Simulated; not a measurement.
# Be2C: band gap against strain

Be2C (antifluorite, Fm-3m, 6.758 Å³/atom at rest, cube axes along x, y and z) under a strain ε along a cube axis (axis z), the other axes held. PBE in a plane-wave DFT program (PAW, default set), 420 eV, 13×13×13 Γ-centred mesh, Fermi-Dirac smearing 0.05 eV; ions are relaxed within the symmetry of each cell. Gaps are the smallest over the k-mesh and a band path, without spin-orbit coupling; in all rows the valence edge lies at Γ and the conduction edge at about 1.5 Å⁻¹ from Γ.

Here s stands for strain and Eg for gap.

```
strain (%)  gap (eV)
----------  --------
0.00            1.17
0.50            1.13
1.00            1.09
1.50            1.06
3.00               ?
```

### Question
Fit Eg against s with a straight line, and predict the withheld value at s = 3.00.

### Answer
Means: s 0.75000, Eg 1.112. About the means, the sum of products is -0.092500 and the sum of squares of s is 1.2500; the slope is their ratio. Least squares gives Eg = 1.168 - 0.0740·s. Residuals (row less fit): 0.002, -0.001, -0.004, 0.003; standard error 0.004 (degrees of freedom: 2). Over these rows the gap moves by -7.4 ± 0.3 eV per unit strain. At the withheld row, Eg = 1.168 - 0.0740 × 3.0 = 0.946 eV. The calculation gives 0.94 eV, 0.006 eV below the prediction (2.6 % of the range of Eg in the table). The row lies outside the fitted rows, so this is an extrapolation. The fitted rows scatter only by rounding.

Rows are the converged runs of the series near zero and its far end; series whose fitted rows scatter by over a few per cent of the range, as at a crossing or softening among them, aren't shown in this form. Most that stay on the fit to the last digits aren't either.
